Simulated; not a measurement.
The complex Ni vacancy + Ni vacancy + Ni on the Al site in NiAl (Pm-3m) (the Ni site; Ni 2.89 Å away; Al 2.51 Å away) and its isolated parts, neutral cells.

The numbers are results of PBE, PAW (plane waves to 420 eV), not measurements. Set-up: 54-site cell; 4×4×4 shifted k-points; no Hubbard U; energies good to tenths of an eV; the relaxation kept the symmetry of the starting site.

```tsv
defect	charge	E_f, elements as references (eV)
Ni vacancy	0	1.04
Ni vacancy	0	1.04
Ni on the Al site	0	1.18
Ni vacancy + Ni vacancy + Ni on the Al site	0	3.35
```

Binding energy, the parts less the complex: 1.04 + 1.04 + 1.18 − (3.35) = -0.09 eV, within the error of this cell, so no clear binding.
